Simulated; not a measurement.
Step by step: energy of one form of I over another

Consider the energy of one form of I over another. The value is E(A) − E(B), in meV per atom.

A: I (fcc, Fm-3m), 1 atom in the cell; this is a structure built by hand that this text hasn't matched to a measured one; metallic (partly filled levels) with PBE.
```
CELL_PARAMETERS angstrom
      0.00000     2.54117     2.54117
      2.54117     0.00000     2.54117
      2.54117     2.54117     0.00000
ATOMIC_POSITIONS crystal
  I  0.00000 0.00000 0.00000
```

B: I (Cmce), 4 atoms in the cell.
```
CELL_PARAMETERS angstrom
      3.66879    -2.24238     0.00000
     -3.66879    -2.24238     0.00000
      0.00000     0.00000    -9.64988
ATOMIC_POSITIONS crystal
  I  0.32895 0.32895 0.62241
  I  0.82895 0.82895 0.87759
  I  0.67105 0.67105 0.37759
  I  0.17105 0.17105 0.12241
```

Setting: static, neutral cells (PAW) whose structures rest at the PBE+D3(BJ) level. The program runs with its default PAW set. Other levels take these structures. The lattices are those relaxed with PBE+D3(BJ), so at other levels the solids can be strained, which adds to the spread. The runs are scalar-relativistic, without spin-orbit coupling. No phonons were computed, so the higher form may be unstable once its symmetry is let go.

Total energies of the cells in eV, at zero smearing width. They compare only within one column; the weights balance every element.

```
cell         atoms  weight    PBE+D3(BJ)        PBEsol
-----------  -----  ------  ------------  ------------
A: I (fcc)       1      +4   -7512.81876   -7431.91423
B: I (Cmce)      4      −1  -30052.80184  -29729.14357
```

PBE+D3(BJ): 4 × (-7512.81876) − (-30052.80184) = 1.527 eV; dividing by 4 atoms gives 382 meV/atom.

PBEsol: 4 × (-7431.91423) − (-29729.14357) = 1.487 eV; dividing by 4 atoms gives 372 meV/atom.

What follows from the PBE+D3(BJ) value: Against the thermal energy at 300 K, k_BT = 25.9 meV, the difference of 381.7 meV per atom is 15 k_BT. To turn the order at 1000 K, where k_BT = 86.2 meV, the higher one would need 4.4 k_B per atom more entropy.
